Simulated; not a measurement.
Consider LaFePO (space group P4/nmm, No. 129; a = 3.932 Å, c = 8.508 Å; non-magnetic; a cell from a computed database, its experimental status unchecked).

(Cell as relaxed with PBE.)

Levels (PAW): PBE (420 eV, without spin-orbit coupling); PBEsol (420 eV, spin-orbit coupling left out).

Each level relaxes its own structure.

| quantity | PBE | PBEsol |
|---|---|---|
| volume per atom | 16.44 Å³ | … |
| lattice parameter a | 3.932 Å | … |
| lattice parameter c | 8.508 Å | … |
| band gap | zero | … |

Task: Given the PBE results, estimate those of PBEsol.

Result: 
- volume per atom, PBEsol: 15.78 Å³
- lattice parameter a, PBEsol: 3.883 Å
- lattice parameter c, PBEsol: 8.375 Å
- band gap, PBEsol: zero

PBE's volume per atom lies 0.66 Å³ above PBEsol's (4.2 %); PBE's lattice parameter a lies 0.049 Å above PBEsol's (1.3 %); PBE's lattice parameter c lies 0.133 Å above PBEsol's (1.6 %); the two agree on the band gap. Neither level is exact; PBEsol is the comparison here, not a measurement.

Whether these cells are dynamically stable was not tested. Starting moments died away, wholly or in part, for the base; another magnetic solution may exist. No Hubbard U is applied and the magnetic state is the run's own (LaFePO non-magnetic); small cells can't hold the antiferromagnetic order that many such compounds have, so gaps and moments can be off. The final runs are not spin-polarised.
